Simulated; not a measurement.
**A computed series for CsPbCl3: response to strain**

Consider CsPbCl$_{3}$ in the cubic perovskite structure (space group Pm-3m, No. 221; a = 5.736 Å). Axes: x, y, z lie along the cube axes.

Strains are applied to the cell and any free atomic positions relax.

Levels (PAW): PBE (420 eV, without spin-orbit coupling); r2SCAN (500 eV, without spin-orbit coupling); HSE06 (420 eV, no spin-orbit coupling); PBE+SOC (420 eV, noncollinear with spin-orbit coupling).

Band gaps by level, all at the geometries relaxed with PBE:

```json
[
 {"case": "base", "PBE": "2.21 eV", "r2SCAN": "2.59 eV", "HSE06": "2.93 eV", "PBE+SOC": "0.98 eV"},
 {"case": "uniaxial strain ε_xx = +2.90 %", "PBE": "2.18 eV", "r2SCAN": "2.56 eV", "HSE06": "2.91 eV", "PBE+SOC": "1.06 eV"},
 {"case": "uniaxial strain ε_yy = +5.30 %", "PBE": "2.16 eV", "r2SCAN": "2.53 eV", "HSE06": "2.90 eV", "PBE+SOC": "1.11 eV"},
 {"case": "strain tensor (xx, yy, zz, yz, xz, xy) = (−0.97, −0.41, −1.55, +0.35, −1.01, −0.22) %", "PBE": "2.06 eV", "r2SCAN": "2.42 eV", "HSE06": "2.75 eV", "PBE+SOC": "0.87 eV"}
]
```

Single points use the geometry relaxed with PBE. HSE06 gaps are upper bounds (no full band path). The spin-orbit shifts are approximate. With Pb present, leaving out spin-orbit coupling can change the band edges. No phonon test of stability was made. Many cubic perovskites are stable only at high temperature; tilts and polar distortions were not tested. This is not the structure that CsPbCl3 has at room temperature and ambient pressure.
